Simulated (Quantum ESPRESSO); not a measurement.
A self-consistent single point of YSc (P-6m2, 2 atoms in the cell) with Quantum ESPRESSO

Method: LDA (PZ), GBRV 1.5 ultrasoft (LDA) pseudopotentials (plane waves; Quantum ESPRESSO 7.5).

Input:

```fortran
&control
 calculation = 'scf'
 prefix = 'pwscf'
 outdir = './tmp'
 pseudo_dir = './'
 tprnfor = .true.
 tstress = .true.
/
&system
 ibrav = 0
 nat = 2
 ntyp = 2
 ecutwfc = 50
 ecutrho = 400
 occupations = 'smearing'
 smearing = 'mp'
 degauss = 0.0099958
/
&electrons
 conv_thr = 1.0d-10
 mixing_beta = 0.3
/
ATOMIC_SPECIES
Y     88.9058  y_lda_v1.4.uspp.F.UPF
Sc    44.9559  sc_lda_v1.uspp.F.UPF
ATOMIC_POSITIONS angstrom
Y     0.0000000000    0.0000000000    0.0000000000
Sc    0.0000000000    2.0055439697    2.6663930000
K_POINTS automatic
14 14 8  0 0 0
CELL_PARAMETERS angstrom
   3.4737040524     0.0000000000     0.0000000000
  -1.7368520262     3.0083159546     0.0000000000
   0.0000000000     0.0000000000     5.3327860000
```

Log, with long lists cut:

```
     Message from routine setup:
     using ibrav=0 with symmetry is DISCOURAGED, use correct ibrav instead
     G-vector sticks info
     --------------------
     sticks:   dense  smooth     PW     G-vecs:    dense   smooth      PW
     Sum        1189     595    187                50801    17919    2983

     bravais-lattice index     =            0
     lattice parameter (alat)  =       6.5643  a.u.
     unit-cell volume          =     376.0686 (a.u.)^3
     number of atoms/cell      =            2
     number of atomic types    =            2
     number of electrons       =        22.00
     number of Kohn-Sham states=           15
     kinetic-energy cutoff     =      50.0000  Ry
     charge density cutoff     =     400.0000  Ry
     scf convergence threshold =      1.0E-10
     mixing beta               =       0.3000
     number of iterations used =            8  plain     mixing
     Exchange-correlation= SLA  PZ   NOGX NOGC
                           (   1   1   0   0   0   0   0)

     crystal axes: (cart. coord. in units of alat)
               a(1) = (   1.000000   0.000000   0.000000 )
               a(2) = (  -0.500000   0.866025   0.000000 )
               a(3) = (   0.000000   0.000000   1.535187 )

     reciprocal axes: (cart. coord. in units 2 pi/alat)
               b(1) = (  1.000000  0.577350 -0.000000 )
               b(2) = (  0.000000  1.154701  0.000000 )
               b(3) = (  0.000000 -0.000000  0.651386 )

     ./y_lda_v1.4.uspp.F.UPF
     Pseudo is Ultrasoft + core correction, Zval = 11.0
     Using radial grid of  885 points,  6 beta functions with:
     Q(r) pseudized with  8 coefficients,  rinner =    1.200   1.200   1.200
                                                       1.200   1.200

     ./sc_lda_v1.uspp.F.UPF
     Pseudo is Ultrasoft + core correction, Zval = 11.0
     Using radial grid of  849 points,  6 beta functions with:
     Q(r) pseudized with  6 coefficients,  rinner =    1.200   1.200   1.200
                                                       1.200   1.200

     atomic species   valence    mass     pseudopotential
     Y                11.00    88.90580     Y ( 1.00)
     Sc               11.00    44.95590     Sc( 1.00)

     12 Sym. Ops. (no inversion) found

   Cartesian axes

     site n.     atom                  positions (alat units)
         1        Y      tau(   1) = (   0.0000000   0.0000000   0.0000000  )
         2        Sc     tau(   2) = (   0.0000000   0.5773503   0.7675936  )

     number of k points=   120  Methfessel-Paxton smearing, width (Ry)=  0.0100

     Number of k-points >= 100: set verbosity='high' to print them.

     Dense  grid:    50801 G-vectors     FFT dimensions: (  45,  45,  72)

     Smooth grid:    17919 G-vectors     FFT dimensions: (  30,  30,  45)

     Initial potential from superposition of free atoms

     starting charge      21.9942, renormalised to      22.0000

     Self-consistent Calculation

     iteration #  1     ecut=    50.00 Ry     beta= 0.30
     Davidson diagonalization with overlap
     ethr =  1.00E-02,  avg # of iterations =  2.0

     Threshold (ethr) on eigenvalues was too large:
     Diagonalizing with lowered threshold

     Davidson diagonalization with overlap
     ethr =  1.22E-04,  avg # of iterations =  3.3

     total energy              =    -187.11196865 Ry
     estimated scf accuracy    <       0.03068807 Ry

     iteration #  2     ecut=    50.00 Ry     beta= 0.30
     Davidson diagonalization with overlap
     ethr =  1.39E-04,  avg # of iterations =  4.0

     total energy              =    -187.11435250 Ry
     estimated scf accuracy    <       0.03877012 Ry

     iteration #  3     ecut=    50.00 Ry     beta= 0.30
     Davidson diagonalization with overlap
     ethr =  1.39E-04,  avg # of iterations =  1.6

     total energy              =    -187.11751721 Ry
     estimated scf accuracy    <       0.00249905 Ry

   [... 8 blocks of this kind left out ...]

     iteration # 12     ecut=    50.00 Ry     beta= 0.30
     Davidson diagonalization with overlap
     ethr =  1.70E-11,  avg # of iterations =  3.8

     total energy              =    -187.11818875 Ry
     estimated scf accuracy    <          1.7E-09 Ry

     iteration # 13     ecut=    50.00 Ry     beta= 0.30
     Davidson diagonalization with overlap
     ethr =  7.84E-12,  avg # of iterations =  1.9

     End of self-consistent calculation

     Number of k-points >= 100: set verbosity='high' to print the bands.

     the Fermi energy is     9.4871 ev

!    total energy              =    -187.11818875 Ry
     estimated scf accuracy    <          7.6E-11 Ry
     smearing contrib. (-TS)   =       0.00021123 Ry
     internal energy E=F+TS    =    -187.11839998 Ry

     The total energy is F=E-TS. E is the sum of the following terms:
     one-electron contribution =     -59.10460402 Ry
     hartree contribution      =      34.33191345 Ry
     xc contribution           =     -40.40999452 Ry
     ewald contribution        =    -121.93571489 Ry

     convergence has been achieved in  13 iterations

     Forces acting on atoms (cartesian axes, Ry/au):

     atom    1 type  1   force =     0.00000000    0.00000000    0.00000000
     atom    2 type  2   force =     0.00000000   -0.00000000    0.00000000

     Total force =     0.000000     Total SCF correction =     0.000000

          total   stress  (Ry/bohr**3)                   (kbar)     P=      -29.83
  -0.00020468   0.00000000   0.00000000          -30.11        0.00        0.00
   0.00000000  -0.00020468   0.00000000            0.00      -30.11        0.00
   0.00000000   0.00000000  -0.00019903            0.00        0.00      -29.28

   JOB DONE.
```

The run converged in 13 iterations.

The starting cell comes from a database of computed structures (which also holds hypothetical and non-ambient phases and stackings), without a prior relaxation at this level. Its lattice was rescaled by a random factor within 2.5 % of one.

Cost on one core of a shared machine: roughly 3 min.
